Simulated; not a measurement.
The reference is KNbO₃ in the cubic perovskite structure (space group Pm-3m, No. 221).

```
KNbO3
1.0
    3.98649     0.00000     0.00000
    0.00000     3.98649     0.00000
    0.00000     0.00000     3.98649
K Nb O
1 1 3
Direct
  0.00000   0.00000   0.00000
  0.50000   0.50000   0.50000
  0.00000   0.50000   0.50000
  0.50000   0.50000   0.00000
  0.50000   0.00000   0.50000
```

Cartesian axes are those of the cell as printed.

Level of theory: Kohn–Sham DFT with the PBEsol functional, run with PAW and 420 eV plane waves, no spin-orbit coupling.

Now apply this change: the cell is compressed by 1.06 % along x with no lateral relaxation; the atoms relax in the strained cell.

Task: How does this affect the energy relative to the base and stress?

Result: The energy increases by 2.0 meV/atom; the stress (xx, yy, zz, yz, xz, xy; compression positive) is (4.68, 0.83, 0.83, 0.00, 0.00, 0.00) GPa.

Stability against distortions was not tested. Many cubic perovskites are stable only at high temperature; tilts and polar distortions were not tested. This is not the structure that KNbO3 has at room temperature and ambient pressure.
